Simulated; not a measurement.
Worked example: self-consistent single point of zincblende AlN with one atom displaced (R3m, 2 atoms in the cell) in the unnamed code.

Level of theory: PBEsol, default PAW files made with PBE (plane waves; the unnamed code).

The change in words: lattice scaled by 0.98; kpoints.mp_grid.grid: 10 10 10 → 7 7 7. Reference geometry:
```yaml
crystal:
  lattice:
    - [0.00000, 2.20095, 2.20095]
    - [2.20095, 0.00000, 2.20095]
    - [2.20095, 2.20095, 0.00000]
  atoms:
    - { symbol: Al, position: [0.00656, 0.00656, 0.00656] }
    - { symbol: N, position: [0.25000, 0.25000, 0.25000] }
```

Reference input (self-consistent single point, DFT, PBEsol, plane waves, default PAW files made with PBE): basis.ecutwfc = 30.9 Ry; kpoints.mp_grid.grid = 10 10 10; hamiltonian.xc = pbesol; hamiltonian.pseudopotentials = {kind: paw} (the program's default PAW files); scf.occupations.method = fermi_dirac; scf.occupations.width = 0.0037 Ry. This run's input differs from it in these lines:

Unnamed-code input:
```diff
@@ -2,5 +2,5 @@
   lattice:
-    - [0.00000000, 2.20095000, 2.20095000]
-    - [2.20095000, 0.00000000, 2.20095000]
-    - [2.20095000, 2.20095000, 0.00000000]
+    - [0.00000000, 2.15693100, 2.15693100]
+    - [2.15693100, 0.00000000, 2.15693100]
+    - [2.15693100, 2.15693100, 0.00000000]
   atoms:
@@ -12,3 +12,3 @@
   mp_grid:
-    grid: [10, 10, 10]
+    grid: [7, 7, 7]
 hamiltonian:
```

Log, with long lists cut:

```
SCF iter   1: F=—  HF=-905.872524 eV  |F-HF|=—  |Δ(HF+E_count)|=         —  Δρ=1.00e-2  dr2=2.12e-2  ethr=1.77e-3  ⟨swp⟩=4.6  Hψ=2561  notcnv=0
all-band conjugate gradients solve this SCF's bands
preconditioner: auto → none
SCF iter   2: F=—  HF=-905.867036 eV  |F-HF|=—  |Δ(HF+E_count)|=   5.49e-3  Δρ=4.01e-3  dr2=2.40e-3  ethr=2.65e-4  ⟨swp⟩=2.7  Hψ=956  notcnv=0
SCF iter   3: F=—  HF=-905.866284 eV  |F-HF|=—  |Δ(HF+E_count)|=   7.52e-4  Δρ=6.34e-4  dr2=3.81e-5  ethr=3.00e-5  ⟨swp⟩=2.6  Hψ=537  notcnv=0
SCF iter   4: F=—  HF=-905.866300 eV  |F-HF|=—  |Δ(HF+E_count)|=   1.54e-5  Δρ=5.94e-5  dr2=2.45e-7  ethr=4.76e-7  ⟨swp⟩=1.5  Hψ=385  notcnv=0
iter 5 did not close the SCF: its close was put off for the readings that it lacked (scf_convergence_deferred on its scf_iter line)
SCF iter   5: F=-905.866300 eV  HF=-905.866300 eV  |F-HF|=5.78e-10  |Δ(HF+E_count)|=   1.04e-7  Δρ=5.99e-6  dr2=3.45e-9  ethr=3.06e-9  ⟨swp⟩=2.2  Hψ=515  notcnv=0
SCF iter   6: F=-905.866300 eV  HF=-905.866300 eV  |F-HF|=3.94e-11  |Δ(HF+E_count)|=  3.23e-10  Δρ=7.08e-7  dr2=6.89e-11  ethr=4.31e-11  ⟨swp⟩=1.6  Hψ=1068  notcnv=0
SCF 1 converged in 6 iterations: F = -905.866300 eV  dr2 = 6.89e-11
Free energy (F): -905.866300 eV
Internal energy: -905.866300 eV  (E = F + TS)
E sigma→0 (E₀):  -905.866300 eV
Fermi energy:    9.066025 eV
--- Forces (eV/Å), atoms counted from 1 ---
  atom   1  Al    -0.51512602    -0.51512602    -0.51512602
  atom   2  N      0.51512964     0.51512964     0.51512964
--- Stress (GPa, compression-positive) ---
        9.980574       2.832368       2.832368
        2.832368       9.980574       2.832368
        2.832368       2.832368       9.980574
  P = ⅓ Tr σ = 9.9806 GPa (99.806 kbar)
  The stress holds the Pulay correction. Without it, at fixed plane waves, as pw.x and ABINIT print it: P = 9.4523 GPa
```

The run converged in 6 iterations. Against the reference run the free energy rises by 12.8 meV/atom, the pressure goes from -2.90 to 9.98 GPa, the largest force goes from 0.766 to 0.892 eV/Å and the gap on the mesh goes from 3.109 to 3.454 eV.

The starting cell has typed, rounded lattice constants, without a prior relaxation at this level. Its lattice was rescaled by up to half a per cent. One atom was moved a little off its site on purpose. For this run, on top of that: lattice scaled by 0.98. With a pressure of about 10 GPa the cell is away from its equilibrium volume at this level. The unnamed code's pressure includes its estimate of the finite-basis (Pulay) stress. Without the estimate this run gives 9.45 GPa. The gap of 3.454 eV is not converged in the mesh: the 7 7 7 mesh misses the X point, where zincblende AlN has its conduction band minimum, while the 10 10 10 mesh holds it. The rise in the gap is therefore not the effect of compression alone.
